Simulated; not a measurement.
Functionals compared on the (111) surface of Ti3AlC in its 1x1 cell (cut with top plane Al + 3 Ti, bottom plane C), outermost plane spacing 1.21 Å in the ideal cut, in the program (plane waves, PAW). The structure was relaxed with PBE; the other rows are single points on it, each with its references at the same level. Cutoff 420 eV. The surface energy is the mean of two unlike faces.

Model: 25-atom slab, C5Al5Ti15, 10.9 Å thick at the start, 8x8x1 mesh, Fermi-Dirac 0.1 eV, dipole correction, all atoms relaxed; symmetry of the start imposed; no spin, no spin-orbit, no U. These notes are the PBE run's.

```
functional  surface energy (J/m²)  work function of the top face (eV)           rough cost of the single point
----------  ---------------------  ----------------------------------  ---------------------------------------
PBE                          2.52                                4.31                                        –
LDA                          2.87                                4.52  about 2.2 core-minutes (a rough figure)
PBEsol                       2.75                                4.38  about 2.3 core-minutes (a rough figure)
RPBE                         2.34                                4.19          around 2.5 core-minutes (rough)
```

The program is a first-principles code.
